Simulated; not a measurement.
Starting geometry of a relaxation of a model of amorphous Ti20O41Cu2, as a machine-learned potential (CHGNet) left it. It is a model cell: composition and starting density were chosen by hand, and all elements were melted together.

```
Cu2Ti20O41
1.0
    9.17318     0.00000     0.00000
    0.00000     9.17318     0.00000
    0.00000     0.00000     9.17318
Ti O Cu
20 41 2
Direct
  0.07411   0.65374   0.40413
  0.95898   0.31933   0.79870
  0.35643   0.65362   0.87464
  0.83571   0.97048   0.83147
  0.59244   0.94957   0.35787
  0.35517   0.19568   0.35710
  0.70755   0.67455   0.57883
  0.23048   0.97761   0.89614
  0.34216   0.84268   0.54629
  0.48446   0.44901   0.62710
  0.04297   0.74302   0.70151
  0.00669   0.29107   0.37870
  0.30757   0.34003   0.96455
  0.57465   0.17644   0.87201
  0.73628   0.19061   0.21575
  0.96317   0.95342   0.17655
  0.58502   0.86311   0.00974
  0.71671   0.52145   0.28334
  0.33216   0.50141   0.25822
  0.70601   0.51066   0.96455
  0.75002   0.36807   0.12249
  0.31388   0.97293   0.68595
  0.96703   0.27373   0.59601
  0.39551   0.68033   0.67150
  0.37168   0.14413   0.90770
  0.95416   0.17348   0.21579
  0.76973   0.62840   0.12161
  0.28115   0.66273   0.37295
  0.56783   0.16409   0.34058
  0.88750   0.48620   0.87085
  0.62994   0.09297   0.06539
  0.12702   0.82704   0.53623
  0.58761   0.83487   0.52545
  0.34258   0.45320   0.79063
  0.16918   0.74880   0.86022
  0.84279   0.79219   0.71160
  0.81276   0.18288   0.84387
  0.54783   0.36014   0.94935
  0.28951   0.53575   0.05002
  0.36823   0.37172   0.45753
  0.63013   0.96787   0.82166
  0.78886   0.99211   0.30917
  0.03149   0.79369   0.26147
  0.12258   0.28892   0.90545
  0.38061   0.97991   0.39341
  0.79895   0.34071   0.38046
  0.56154   0.66999   0.94210
  0.84188   0.89839   0.01515
  0.04136   0.99340   0.77780
  0.12754   0.99721   0.06100
  0.51945   0.51538   0.22341
  0.05504   0.57434   0.60768
  0.38661   0.86043   0.96645
  0.16050   0.16000   0.42104
  0.59333   0.54159   0.47314
  0.83973   0.64245   0.42420
  0.09197   0.46104   0.31615
  0.56131   0.83387   0.20446
  0.56063   0.26199   0.67147
  0.65694   0.53830   0.72632
  0.31670   0.28509   0.18092
  0.10941   0.08422   0.60471
  0.74456   0.26895   0.57500
```

Level of theory: PBE, scalar-relativistic without spin-orbit coupling (plane waves to 420 eV, PAW). Sampling: the zone centre alone; Fermi-Dirac width 0.02 eV; no spin polarisation. The cell may change its shape at fixed volume.

Bonds are counted up to Ti-Ti 3.12 Å, Ti-O 2.46 Å, Ti-Cu 3.01 Å, O-O 1.58 Å, O-Cu 2.38 Å, Cu-Cu 2.90 Å. Two cations that share two anions don't count as bonded, nor two that share one unless they lie closer than Ti-Ti 3.04 Å, Ti-Cu 2.93 Å, Cu-Cu 2.82 Å.

### Question
What does the relaxation do?

### Answer
The energy falls by 19 meV/atom in 53 steps, and the largest force component goes from 0.73 to 0.027 eV/Å. Self-consistency was reached. Stress components of up to 3.5 GPa stay. Mean coordination at one set of cut-offs (metal atoms count anions alone where O, N, F or Cl are present): Ti 5.55 to 5.35, O 2.88 to 2.73, Cu 3.50 to 2.50.

### Question
How do the atoms move (Å, apart from the cell's own change and a common shift)?

### Answer

| atom | dx | dy | dz |
|---|---|---|---|
| O52 | -1.01 | 0.43 | -0.28 |
| O23 | 0.74 | 0.63 | 0.23 |
| O46 | 0.38 | -0.63 | 0.52 |
| O27 | -0.45 | 0.42 | -0.64 |
| O31 | 0.55 | 0.59 | 0.03 |
| O35 | -0.37 | -0.67 | -0.16 |
| O21 | 0.13 | 0.47 | 0.61 |
| O56 | -0.16 | 0.39 | -0.61 |
| Ti18 | -0.25 | 0.53 | -0.32 |
| O47 | -0.41 | -0.22 | -0.43 |
| Ti17 | -0.24 | -0.51 | -0.01 |
| O41 | -0.05 | -0.08 | 0.54 |
| O53 | -0.34 | -0.39 | 0.14 |
| O22 | 0.25 | -0.44 | 0.16 |
| O24 | -0.15 | -0.44 | -0.23 |
| Cu63 | -0.50 | -0.10 | -0.06 |
| Ti3 | -0.34 | -0.36 | -0.14 |
| O37 | -0.02 | -0.15 | -0.49 |
| Ti20 | -0.14 | 0.13 | -0.47 |
| O51 | -0.26 | 0.38 | -0.18 |
| Ti15 | 0.36 | 0.26 | 0.20 |
| O48 | 0.35 | 0.27 | 0.12 |
| Ti12 | 0.25 | 0.08 | 0.36 |
| O43 | 0.20 | 0.33 | 0.11 |
| Ti16 | 0.19 | 0.33 | 0.08 |
| Ti7 | 0.24 | -0.06 | -0.26 |
| O39 | -0.23 | -0.27 | -0.03 |
| O49 | 0.14 | -0.29 | 0.10 |
| Cu62 | 0.09 | -0.32 | 0.03 |
| O34 | -0.07 | -0.31 | 0.07 |
| O44 | -0.15 | -0.24 | 0.15 |
| Ti13 | -0.21 | -0.21 | 0.12 |
| O26 | 0.23 | 0.22 | 0.01 |
| O59 | -0.26 | 0.02 | 0.18 |
| O50 | 0.24 | 0.15 | 0.05 |
| Ti9 | 0.20 | -0.20 | 0.02 |
| Ti14 | 0.17 | 0.04 | 0.21 |
| O36 | -0.20 | 0.14 | 0.12 |
| O55 | 0.18 | -0.05 | -0.18 |
| Ti8 | 0.23 | -0.06 | 0.09 |
| O25 | 0.15 | -0.08 | 0.17 |
| O32 | 0.15 | -0.17 | 0.06 |
| O38 | 0.22 | 0.07 | 0.04 |
| Ti1 | -0.08 | 0.20 | -0.08 |
| Ti11 | -0.18 | 0.12 | 0.03 |
| O60 | 0.04 | -0.03 | -0.20 |
| O54 | 0.10 | -0.08 | 0.14 |
| O57 | -0.07 | 0.16 | 0.09 |
| O58 | -0.02 | 0.17 | -0.03 |
| Ti19 | -0.16 | 0.02 | 0.04 |
| O30 | -0.06 | -0.15 | 0.00 |
| Ti6 | 0.12 | -0.07 | 0.04 |
| O33 | 0.07 | -0.09 | -0.07 |
| O61 | 0.04 | -0.10 | 0.08 |
| Ti10 | -0.07 | -0.04 | -0.11 |
| O42 | 0.08 | 0.10 | 0.00 |
| O45 | 0.08 | -0.01 | 0.10 |
| Ti5 | 0.10 | 0.08 | -0.02 |
| O29 | 0.10 | 0.05 | 0.05 |
| O40 | 0.02 | 0.05 | -0.09 |
| Ti4 | 0.03 | -0.02 | 0.10 |
| O28 | -0.04 | 0.03 | -0.08 |
| Ti2 | 0.04 | -0.03 | -0.03 |
